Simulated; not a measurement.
Checking a run of the unnamed code on MoIr (Pmma, 4 atoms in the cell). The aim is a self-consistent single point with DFT, PBEsol, plane waves, default PAW files made with PBE.

Input:

Unnamed-code input:
```yaml
crystal:
  lattice:
    - [4.429000, 0.000000, 0.000000]
    - [0.000000, 2.752000, 0.000000]
    - [0.000000, 0.000000, 4.804000]
  atoms:
    - { symbol: Ir, position: [0.250000, 0.500000, 0.667000] }
    - { symbol: Ir, position: [0.750000, 0.500000, 0.333000] }
    - { symbol: Mo, position: [0.250000, 0.000000, 0.167000] }
    - { symbol: Mo, position: [0.750000, 0.000000, 0.833000] }
basis:
  ecutwfc: 9.2 Ry
kpoints:
  mp_grid: { grid: [5, 8, 5] }
hamiltonian:
  xc: pbesol
  pseudopotentials: { kind: paw }
scf:
  occupations: { method: fermi_dirac, width: 0.0073 Ry }
output:
  forces: true
  eigenvalues: true
  stress: true
```

Output, abridged:

```
WARN basis.ecutwfc = 125.17237673154479 eV is below the records' recommended cutoff, and the density's cutoff is lower with it unless basis.ecutrho_ratio is …
   [... lines left out ...]
Pseudopotential: Mo, paw, valence charge 14
Crystal: 4 atoms, lattice volume = 58.554 Å³
Basis set: ecut = 125.17237673154479 eV, 189 PW (Γ), exchange–correlation on 36×24×36 points (8 copies of the dense FFT grid, shifted against one another)
Bands: 38, of which v1, the nominal top of the filled ones, is band 31 counted from 1 (30 counted from 0)
Symmetry: 8 space group operations
Space group: Pmma (ITA 51), of the structure as read, at distance tolerance 3.9e-5 Å
k-points: 45 of 200
PAW frozen core: Ir, regenerated for the run's functional, and the local potential with it
PAW frozen core: Mo, regenerated for the run's functional, and the local potential with it
Initial density: superposition of atomic densities (neutral atoms: chi_scale 0, normalization atom), corrected by the library's trained network
Initial wavefunctions: pseudopotential atomic-orbital guess
Eigensolver: davidson
Functional: x = pbesol(κ = 0.804, μ = 0.12345679012345678), c = pbesol(β = 0.046)
SCF iter   1: F=—  HF=-33201.454307 eV  |F-HF|=—  |Δ(HF+E_count)|=         —  Δρ=4.79e-1  dr2=1.10e2  ethr=1.77e-3  ⟨swp⟩=5.4  Hψ=5758  notcnv=0
all-band conjugate gradients solve this SCF's bands
preconditioner: auto → Kerker (q_TF=auto, 2.754 Å⁻¹)
SCF iter   2: F=—  HF=-33166.938824 eV  |F-HF|=—  |Δ(HF+E_count)|=    3.45e1  Δρ=3.02e-1  dr2=4.63e1  ethr=1.77e-3  ⟨swp⟩=2.3  Hψ=3782  notcnv=0  defer=34
   [... lines left out ...]
SCF iter   6: F=—  HF=-33144.134010 eV  |F-HF|=—  |Δ(HF+E_count)|=   2.55e-4  Δρ=2.37e-4  dr2=6.03e-5  ethr=2.62e-6  ⟨swp⟩=2.0  Hψ=2257  notcnv=0  defer=31
SCF iter   7: F=—  HF=-33144.131496 eV  |F-HF|=—  |Δ(HF+E_count)|=   2.51e-3  Δρ=4.32e-5  dr2=9.11e-7  ethr=9.72e-8  ⟨swp⟩=2.0  Hψ=2380  notcnv=0  defer=31
SCF iter   8: F=-33144.131496 eV  HF=-33144.131496 eV  |F-HF|=1.72e-8  |Δ(HF+E_count)|=   1.31e-7  Δρ=8.82e-6  dr2=4.63e-8  ethr=1.61e-10  ⟨swp⟩=7.6  Hψ=6137  notcnv=0
SCF 1 converged in 8 iterations: F = -33144.131496 eV  dr2 = 4.63e-8
Free energy (F): -33144.131496 eV
Internal energy: -33144.075892 eV  (E = F + TS)
E sigma→0 (E₀):  -33144.103694 eV
Entropy (-TS):   -0.055604 eV (-13.901 meV/atom)
Fermi energy:    25.896603 eV
--- Forces (eV/Å), atoms counted from 1 ---
  atom   1  Ir     0.00000000     0.00000000     1.43427215
  atom   2  Ir     0.00000000     0.00000000    -1.43427215
  atom   3  Mo     0.00000000     0.00000000    -1.16408543
  atom   4  Mo     0.00000000     0.00000000     1.16408543
--- Stress (GPa, compression-positive) ---
      101.348621       0.000000       0.000000
        0.000000      53.280990       0.000000
        0.000000       0.000000      60.145556
  P = ⅓ Tr σ = 71.5917 GPa (715.917 kbar)
  The stress holds the Pulay correction. Without it, at fixed plane waves, as pw.x and ABINIT print it: P = -1650.0423 GPa
```

Q: Is this run sound? If not, what is wrong?

A: The run is not sound. The fault is a basis or grid far too coarse for these potentials. The error of an incomplete plane-wave basis or grid does not cancel at such settings. To fix it, restore the cutoff that the potentials need and check convergence. The run converged in 8 iterations without an error; against the sound input the free energy goes up by 62.6 eV/atom, the pressure goes from -2.84 to 71.59 GPa and the largest force goes from 0.695 to 1.434 eV/Å. At a fixed set of plane waves, without the program's Pulay estimate, the pressure is -1650.04 GPa against -2.88 GPa.

An input that runs soundly differs in these lines (not the only fix; some lines may just follow from the change or write a value another way):
```diff
-basis:
-  ecutwfc: 9.2 Ry
```

With that input, the run converged in 6 iterations: free energy E − TS (on the zero of these files) -33394.4049 eV; Fermi level (on the code's own zero) 23.24 eV; pressure -2.84 GPa; largest force (vector length) 0.695 eV/Å (DFT, PBEsol, plane waves, default PAW files made with PBE).

On the sound input: the starting cell comes from a database of published, mostly measured structures (it also holds non-ambient and calculated ones), without a prior relaxation at this level. Spin-orbit coupling is off. Spin polarisation is off. The unnamed code's pressure includes its estimate of the finite-basis (Pulay) stress.
